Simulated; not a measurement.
AlN in the wurtzite type, held in plane at the (0001) lattices named and relaxed along the normal at PBE; tensile side. Left out are strains over 5 %, unequal in-plane strains and gaps under 0.1 eV.

Values marked by level come from PBE (plane waves to 420 eV, PAW); HSE06 (plane waves to 420 eV, PAW). Geometries and values that name no level are of the first. No spin–orbit coupling; PBE gaps are too small against experiment. HSE06 ran on meshes of its own (9×9×4); its edges and gaps are taken over the mesh and over extra points off it, mostly where PBE has its edges.

```
in-plane lattice of  in-plane strain (%)  HSE06 gap (eV)
-------------------  -------------------  --------------
GaN -2 %                          0.7500            5.22
GaN -1 %                           1.780            5.01
GaN                                2.810        withheld
GaN +1 %                           3.840            4.59
GaN +2 %                           4.870            4.39
```

Task: Fit y = a + b x to the rows shown by least squares, with x the second column and y the third, and predict the withheld row.

Result: The fit gives a = 5.370 and b = -0.202, with a root-mean-square miss of 0.003 on the rows shown. At x = 2.810 it predicts 4.80; the run gives 4.79, a miss of +0.01.
